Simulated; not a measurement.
Input and output of a self-consistent single point for KRuF6 (R3m, 8 atoms in the cell) (unnamed code).

Method of the run: PBEsol, default PAW files made with PBE (plane waves; the unnamed code).

```xyz
8
Lattice="3.7618 2.1719 2.4462 -3.7618 2.1719 2.4462 0.0000 -4.3438 2.4462" Properties=species:S:1:pos:R:3 pbc="T T T"
K      0.0000     0.0000     3.7192
Ru     0.0000     0.0000     0.0000
F      0.0000    -2.8269     3.5608
F      0.0000     2.8269     3.7777
F      2.4482     1.4134     3.5608
F     -2.4482    -1.4134     3.7777
F     -2.4482     1.4134     3.5608
F      2.4482    -1.4134     3.7777
```
Moments meant for the start (each program seeds them in its own way; μB, in the order of the atoms K Ru F F F F F F): 0.0 2.0 0.0 0.0 0.0 0.0 0.0 0.0.

Reference input (self-consistent single point, DFT, PBEsol, plane waves, default PAW files made with PBE): basis.ecutwfc = 420 eV; kpoints.mp_grid.grid = 5 5 5; hamiltonian.xc = pbesol; hamiltonian.pseudopotentials = {kind: paw} (the program's default PAW files); magnetization.spin_polarized = true; scf.occupations.method = fermi_dirac; scf.occupations.width = 0.01 eV. This run's input differs from it in these lines:

Unnamed-code input:
```diff
@@ -18,3 +18,3 @@
 kpoints:
-  mp_grid: { grid: [5, 5, 5] }
+  mp_grid: { grid: [11, 11, 11] }
 hamiltonian:
```

Output, abridged:

```
SCF iter   1: F=—  HF=-12138.346358 eV  |F-HF|=—  |Δ(HF+E_count)|=         —  Δρ=5.42e-2 (↑5.23e-2 ↓5.42e-2)  dr2=8.69e0  dr2_m=6.85e-1  M=3.000 μB ∫|m|=3.030 μB  β_m=0.30  ethr=3.10e-3  ⟨swp⟩=6.9  Hψ=51790  notcnv=0
Mixer restart at iter 1: flushing history
all-band conjugate gradients solve this SCF's bands
preconditioner: auto → Resta (q_TF=auto, 2.476 Å⁻¹)
   [... lines left out ...]
SCF iter  11: F=—  HF=-12135.437090 eV  |F-HF|=—  |Δ(HF+E_count)|=   3.49e-7  Δρ=3.68e-6 (↑3.67e-6 ↓3.68e-6)  dr2=7.20e-8  dr2_m=2.95e-10  M=3.000 μB ∫|m|=3.074 μB  β_m=0.89  ethr=3.18e-9  ⟨swp⟩=2.0  Hψ=17210  notcnv=0  defer=1256
SCF iter  12: F=-12135.437090 eV  HF=-12135.437090 eV  |F-HF|=8.37e-9  |Δ(HF+E_count)|=   5.63e-8  Δρ=2.81e-6 (↑1.71e-6 ↓2.81e-6)  dr2=1.93e-8  dr2_m=9.06e-10  M=3.000 μB ∫|m|=3.074 μB  ethr=1.08e-10  ⟨swp⟩=10.4  Hψ=58592  notcnv=0
SCF 1 converged in 12 iterations: F = -12135.437090 eV  dr2 = 1.93e-8
Magnetization: 3.0000 μB (35.0000 up, 32.0000 down)
Absolute magnetization: 3.0793 μB (∫|ρ↑−ρ↓|, with the PAW one-centre terms)
Spin contamination: 0.0062 ħ² per cell (⟨S²⟩ above its minimum at these occupations)
Per-site moments (μB) at R_I (Å): [(0.0015761563828255516, 1.166341513846416), (1.536469666433841, 0.7764794654073044), (0.13349692509406483, 0.7764794654073052), (0.13161620345205474, 0.7764794654073044), (0.13349692509406494, 0.7764794654073051), [...]
Free energy (F): -12135.437090 eV
Internal energy: -12135.437090 eV  (E = F + TS)
E sigma→0 (E₀):  -12135.437090 eV
Fermi energy:    3.080337 eV
--- Forces (eV/Å), atoms counted from 1 ---
  atom   1  K     -0.00000000     0.00000000    -0.06044488
   [... lines left out ...]
  atom   8  F      0.29689061    -0.17140987     0.23707255
--- Stress (GPa, compression-positive) ---
       -1.428036      -0.000000      -0.000000
       -0.000000      -1.428036       0.000000
       -0.000000       0.000000      -1.693560
  P = ⅓ Tr σ = -1.5165 GPa (-15.165 kbar)
  The stress holds the Pulay correction. Without it, at fixed plane waves, as pw.x and ABINIT print it: P = -2.1854 GPa
```

The run converged in 12 iterations. Against the reference run the free energy is nearly the same (within 1 meV/atom), the pressure stays at -1.52 GPa, the largest force stays at 0.449 eV/Å, the gap on the mesh goes from 1.126 to 1.092 eV and the net moment stays at 3.00 μB per cell.

The starting cell comes from a database of computed structures (which also holds hypothetical and non-ambient phases and stackings), without a prior relaxation at this level. Its lattice was rescaled by up to half a per cent. One atom was moved a little off its site on purpose. With one magnetic atom in the cell only a parallel order is possible. The unnamed code's pressure includes its estimate of the finite-basis (Pulay) stress. Without the estimate this run gives -2.19 GPa.

Cost on one core of a shared machine: roughly 3 min.
